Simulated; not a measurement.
A self-consistent single point of TlBr (Pm-3m, 2 atoms in the cell) with the unnamed code.

Method: PBE0, default PAW files made with PBE (plane waves; the unnamed code).

```yaml
crystal:
  lattice:
    - [4.02311, 0.00000, 0.00000]
    - [0.00000, 4.02311, 0.00000]
    - [0.00000, 0.00000, 4.02311]
  atoms:
    - { symbol: Tl, position: [0.00000, 0.00000, 0.00000] }
    - { symbol: Br, position: [0.50000, 0.50000, 0.50000] }
```

Reference input (self-consistent single point, DFT, PBE0, plane waves, default PAW files made with PBE): basis.ecutwfc = 420 eV; kpoints.mp_grid.grid = 6 6 6; hamiltonian.xc = pbe0; hamiltonian.pseudopotentials = {kind: paw} (the program's default PAW files); scf.occupations.method = fixed. This run's input differs from it in these lines:

Unnamed-code input:
```diff
@@ -9,3 +9,3 @@
 basis:
-  ecutwfc: 420.0
+  ecutwfc: 335.0
 kpoints:
```

Output, abridged:

```
   [... inner SCF lines left out ...]
SCF 1 stopped early in 2 iterations: F = -14228.993956 eV  dr2 = 1.63e-4
Functional: x = 0.75 pbe(κ = 0.804, μ = 0.2195149727645171) + 0.25 exact, c = pbe(β = 0.06672455060314922)
Exchange kernel: α = 0.2500, full range, Wigner–Seitz truncation, v(0) = 19969.5819 eV·Å³, q-mesh 6×6×6, nearest image of the exchange supercell L = 24.14 Å, …
SCF 2 stopped early in 6 iterations: F = -14231.318440 eV  dr2 = 1.60e-6
hybrid outer 1: dexx = +7.396e-3 eV, tail = 1.41e-5 eV
Exchange kernel: α = 0.2500, full range, Wigner–Seitz truncation, v(0) = 19969.5819 eV·Å³, q-mesh 6×6×6, nearest image of the exchange supercell L = 24.14 Å, …
SCF 3 converged in 4 iterations: F = -14231.318584 eV  dr2 = 8.12e-9
hybrid outer 2: dexx = +3.282e-7 eV, tail = 2.37e-8 eV, Δε = 2.83e-3 eV (about 1.07e-4 eV left of the loop's levels)
the search or the solves at the SCF's close seem to have found levels that the self-consistency loop had missed (the run counts 1) …
hybrid SCF converged: 2 outer / 10 inner (+2 warm-up), last move |dexx| = 3.28e-7 eV, tail = 2.37e-8 eV
Stability not checked (fock_operator)
Free energy (F): -14231.318584 eV
Frozen-core exchange: fock
Internal energy: -14231.318584 eV  (E = F + TS)
E sigma→0 (E₀):  -14231.318584 eV
Fermi energy:    3.876544 eV
--- Forces (eV/Å), atoms counted from 1 ---
  atom   1  Tl    -0.00000000     0.00000000     0.00000000
  atom   2  Br     0.00000000    -0.00000000     0.00000000
--- Stress (GPa, compression-positive) ---
        0.111304       0.000000       0.000000
        0.000000       0.111304       0.000000
        0.000000       0.000000       0.111304
  P = ⅓ Tr σ = 0.1113 GPa (1.113 kbar)
  The stress holds the Pulay correction. Without it, at fixed plane waves, as pw.x and ABINIT print it: P = -0.1910 GPa
```

The run converged, with 12 iterations in all over 3 SCF loops. Against the reference run the free energy rises by 5.2 meV/atom, the pressure moves little (0.09 to 0.11 GPa) and the gap on the mesh hardly changes (3.270 to 3.271 eV).

The starting cell comes from a database of computed structures (which also holds hypothetical and non-ambient phases and stackings), without a prior relaxation at this level. Its lattice was rescaled by a random factor within 2.5 % of one. Spin-orbit coupling is off. The unnamed code's pressure includes its estimate of the finite-basis (Pulay) stress. The cutoff lies below the one recommended for these files.

Cost on one core of a shared machine: roughly 40 s.
